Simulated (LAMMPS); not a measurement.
LAMMPS 22 Jul 2025, classical MD, Stillinger-Weber (Si.sw): Si, 32768 atoms.

```json
{
  "task": "MD, nve",
  "potential": "Stillinger-Weber, Si.sw",
  "copies_of_the_repeat_unit": "16×16×16",
  "shape (slab and sphere leave vacuum in the box)": "slab",
  "temperature": "800 K",
  "steps": "2000",
  "timestep": "1 fs",
  "neighbor_skin": "2 Å",
  "neigh_modify": "every 1 delay 0 check yes",
  "thermo": "100",
  "newton": "on (default)",
  "atom_modify sort (bins of 2 Å where set)": "1000 (default)",
  "box": "86.9 × 86.9 × 260.7 Å, the slab in its lowest third along z, the rest vacuum",
  "start": "generated diamond lattice, warmed in an untimed run",
  "compared_values": "energy and forces of the first step, drift over the run"
}
```

Machine A. Machine: one whole node, Intel Xeon 6 (Granite Rapids), 96 cores on 1 socket, 2 hardware threads a core, 3 L3 cache groups, 3 NUMA nodes.

Machine B. Hardware: Arm Neoverse V2, 96 cores on 1 socket, no SMT, 1 L3 cache group; 94 cores' worth of CPU time may be used.

Wall times, medians of two to five repeats, each run alone on the node (launch to exit). Processes are pinned to neighbouring cores unless said otherwise. The times hold for this build (conda-forge: Open MPI, OPENMP and OPT packages, FFTW). Scratch files lie in a memory file system. A preparatory run goes ahead and isn't timed. On B the build is PyPI wheel: MPICH, OPENMP and OPT packages.

Base settings, kept where nothing else is said: processors = * * * (default), comm = brick (default), balance = none (default). On machine A:

| run | wall time on A |
|---|---|
| 64 ranks | 3.6 s |
| 64 ranks, processors = * * 1 | 1.8 s |
| 64 ranks, processors = 8 8 1 | 1.9 s |
| 64 ranks, processors = 64 1 1 | 2.1 s |
| 64 ranks, comm = tiled, balance = fix b all balance 200 1.1 rcb | 1.8 s |
| 16 ranks, balance = balance 1.05 shift xyz 20 1.02 | 4.6 s |
| 64 ranks, processors = 4 4 4 | 3.6 s |
| 64 ranks, balance = fix b all balance 200 1.1 shift xyz 10 1.05 weight time 0.8 | 1.9 s |

Task: Predict the times on machine B.

Result: 
| run | A | B | B over A |
|---|---|---|---|
| 64 ranks | 3.6 s | 4.1 s | 1.1 |
| 64 ranks, processors = * * 1 | 1.8 s | 1.6 s | 0.89 |
| 64 ranks, processors = 8 8 1 | 1.9 s | 1.6 s | 0.85 |
| 64 ranks, processors = 64 1 1 | 2.1 s | 1.8 s | 0.87 |
| 64 ranks, comm = tiled, balance = fix b all balance 200 1.1 rcb | 1.8 s | 1.7 s | 0.92 |
| 16 ranks, balance = balance 1.05 shift xyz 20 1.02 | 4.6 s | 5.4 s | 1.2 |
| 64 ranks, processors = 4 4 4 | 3.6 s | 4.1 s | 1.1 |
| 64 ranks, balance = fix b all balance 200 1.1 shift xyz 10 1.05 weight time 0.8 | 1.9 s | 1.8 s | 0.94 |

B takes 0.85 to 1.2 times the time of A. The shortest run is 64 ranks, processors = * * 1 on A and 64 ranks, processors = 8 8 1 on B, though on at least one machine the two are level within 8 % or the scatter of repeats.
